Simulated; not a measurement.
Band offset of MgTe/CdTe (001) on MgTe by the potential line-up, from a (001) superlattice of 6 double layers of MgTe and 6 of CdTe (both in the zinc blende type), in-plane lattice that of MgTe strained by -1 %; the cell holds Mg6Te12Cd6 (MgTe held in this type, which need not be the stable form). Offsets are the edge of CdTe less that of MgTe.

Values marked by level come from PBE (plane waves to 420 eV, PAW); HSE06 (plane waves to 420 eV, PAW). Geometries and values that name no level are of the first. Scalar-relativistic, without spin–orbit coupling; with elements this heavy it can move edges by tenths of an eV. Its k-point mesh 5×5×1, Fermi–Dirac width 0.01 eV. HSE06 ran on meshes of its own (5×5×3); its edges and gaps are taken over the mesh and over extra points off it, mostly where PBE has its edges.

```tsv
quantity (eV)	MgTe	CdTe
valence edge over the bulk's mean potential (HSE06)	-0.906	-0.460
conduction edge over the same (HSE06)	2.277	0.946
```

In the superlattice the mean electrostatic potential energy in CdTe lies +0.242 eV against that in MgTe (PBE).

Task: Work out the offsets and the type of alignment.

Result: Valence: -0.460 − (-0.906) + (+0.242) = +0.69 eV. Conduction: 0.946 − (2.277) + (+0.242) = -1.09 eV. The junction is type I (straddling).
